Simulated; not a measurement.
The starting structures come from a database of crystals and need not be the phases stable at ambient conditions.

Inside the gap of an insulator the Bloch states are evanescent, with a wavenumber k + iκ along the transport direction.

Given:

```
GeSi
1.0
    3.98254     0.00000     0.00000
   -1.99127     3.44898     0.00000
    0.00000     0.00000     6.57980
Si Ge
2 2
Cartesian
  1.99127   1.14966   5.75476
  0.00000   2.29932   2.46486
  1.99127   1.14966   3.29246
  0.00000   2.29932   0.00257
```

Space group of this cell: P6_3mc, wurtzite. The cell is strained (all lengths scaled by 1.02); by r2SCAN its mean pressure is -4.3 GPa.

Transport runs along the normal of the first two printed cell vectors, the (001) plane of the conventional cell.

The gap is the functional's own, uncorrected, and κ follows it; spin-orbit coupling is left out. Mid-gap values are interpolated between the computed energies.

### Question
State the band gap and the smallest decay constant κ at mid-gap according to r2SCAN.

### Answer
Gap 0.60 eV on a 12×12×6 mesh; κ = 0.072 1/Å, at the zone centre.
